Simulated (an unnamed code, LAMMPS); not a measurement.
## Σ85 (920) [001] symmetric tilt, annealed from start 1, in Si (diamond structure)

Cell 50.43 × 16.41 × 26.16 Å, Si1044, 1044 atoms. Prepared with modified Tersoff potential of Kumagai et al. (Si.tersoff.mod) (LAMMPS): 40 ps at 1250 K, cooling over 40 ps and minimisation with the cell free along the normal, at the potential's lattice parameter; then scaled to the PBE one. 

Method: PBE, support functions at accuracy medium on the grid of 420 eV (PAW; the unnamed code).

Basis: localised support functions (accuracy medium) on a full density matrix. k-points: zone centre alone; occupations: Fermi-Dirac, 0.020 eV; spin polarisation not allowed. Spin-orbit coupling is left out.

Geometry partly relaxed: the largest remaining force component is 0.261 eV/Å.

energy over the perfect crystal(s), per atom: 84 meV/atom
boundary energy (mean of two; the reference samples k-space alike but not identically): 0.85 J/m²
electronic character of the cell: no gap resolved at this smearing
coordination (neighbours within 2.814 Å): 0.4 % 3-fold, 98.9 % 4-fold, 0.8 % 5-fold
Si-Si bonds, mean ± spread: 2.381 ± 0.048 Å
bond angles, mean ± spread: 109.3° ± 7.4°
pressure: -0.67 GPa
cost of the final run: around 80 core-minutes (rough), 15 SCF iterations, 22 GiB
